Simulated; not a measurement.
## Short convergence ladders for InN (R3m, 2 atoms in the cell)

```
InN
1.0
    0.00000     2.47755     2.47755
    2.47755     0.00000     2.47755
    2.47755     2.47755     0.00000
In N
1 1
Direct
  0.00583   0.00583   0.00583
  0.25000   0.25000   0.25000
```

Base method: LDA (PW92), default PAW files made with PBE (plane waves).

Base settings: basis.ecutwfc = 420 eV; kpoints.mp_grid.grid = 9 9 9; hamiltonian.xc = lda; hamiltonian.pseudopotentials = {kind: paw} (the program's default PAW files); scf.occupations.method = fermi_dirac; scf.occupations.width = 0.02 eV.

The count of work is k-points × plane waves × bands × iterations; it is no time. 

**The cutoff for other potential files**

Level: DFT, LDA (PW92), plane waves, harder PAW files (source: dft) made with PBE.

In this ladder: hamiltonian.pseudopotentials = {kind: paw, source: dft}.

The second cell is the first with its lattice scaled by 0.98.

The mesh stays at the base's, so the ladder's end is converged at best in this setting alone.

The first pressure column holds the program's estimate of the finite-basis (Pulay) stress, which hides part of the cutoff error; the other is without it.

Only quantities that move along the ladder and can be compared are tabulated.

```csv
basis.ecutwfc,free energy less the last step's (meV/atom),energy of the compressed cell less the first (meV/atom),pressure (GPa),pressure without the Pulay estimate (GPa),largest difference of a force vector from the last step's (eV/Å),count of work / last
390 eV,2264.50,29.27,-0.44,-127.04,0.015,0.091
480 eV,372.95,22.12,-0.72,-25.66,0.011,0.14
610 eV,33.03,20.01,-1.01,-3.54,0.001,0.21
740 eV,3.77,19.92,-1.07,-1.35,0.000,0.28
870 eV,1.19,19.98,-1.06,-1.09,0.000,0.36
1045 eV,0.74,19.98,-1.06,-1.08,0.000,0.45
1305 eV,0.24,19.98,-1.06,-1.08,0.000,0.65
1740 eV,0.00,19.97,-1.06,-1.07,0.000,1.0
```

Coarsest basis.ecutwfc that holds the pressure without the Pulay estimate within 0.2 GPa of the last step, with all finer ones: 870 eV, at 0.36 of the last step's count of work; the step before is off by 0.28 GPa.

Coarsest basis.ecutwfc that holds the pressure within 0.2 GPa of the last step, with all finer ones: 610 eV, at 0.21 of the last step's count of work; the step before is off by 0.34 GPa.

Coarsest basis.ecutwfc that holds the energy of the compressed cell less the first within 0.2 meV/atom of the last step, with all finer ones: 610 eV, at 0.21 of the last step's count of work; the step before is off by 2.1 meV/atom.

The energy difference between the two cells stays within 1 meV/atom of the last step's from 610 eV on, the total only from 1045 eV on: much of the error is common to both cells and cancels.

At the lowest cutoff the pressure without the Pulay estimate lies 126 GPa under the last step's, the usual sign of Pulay stress in an incomplete plane-wave basis.

**The density cutoff**

The mesh stays at the base's, so the ladder's end is converged at best in this setting alone.

Only quantities that move along the ladder and can be compared are tabulated.

```csv
basis.ecutrho_ratio,pressure (GPa)
2,-1.01
3,-1.09
4,-1.09
5,-1.09
6,-1.09
8,-1.09
10,-1.09
12,-1.09
16,-1.09
```

Coarsest basis.ecutrho_ratio that holds the pressure within 0.05 GPa of the last step, with all finer ones: 3; the step before is off by 0.08 GPa.

**The relaxed cell against the cutoff**

On InN (F-43m, 2 atoms in the cell): atoms on their sites.

In this ladder: relax = cell and atoms.

The mesh stays at the base's, so the ladder's end is converged at best in this setting alone.

Only quantities that move along the ladder and can be compared are tabulated.

| basis.ecutwfc | relaxed volume (Å³/atom) | relaxation steps |
|---|---|---|
| 250 eV | 14.886 | 18 |
| 295 eV | 14.981 | 9 |
| 355 eV | 15.087 | 6 |
| 420 eV | 15.077 | 4 |
| 505 eV | 15.073 | 4 |
| 630 eV | 15.073 | 4 |
| 840 eV | 15.073 | 4 |

Coarsest basis.ecutwfc that holds the relaxed volume within 0.03 Å³/atom of the last step, with all finer ones: 355 eV; the step before is off by 0.092 Å³/atom.

At the lowest cutoff the cell relaxes to a volume 1.2 % smaller than at the highest. The program relaxes on a stress corrected for the finite basis.

On the base run: the starting cell has typed, rounded lattice constants, without a prior relaxation at this level. Its lattice was rescaled by up to half a per cent. One atom was moved a little off its site on purpose. The run gives no clean gap (levels at the Fermi energy touch, overlap or are partly filled at this smearing), which alone does not show that the compound is a metal.

Left out of this page: 1 run of the series failed or unconverged.

Keys are those of the program.
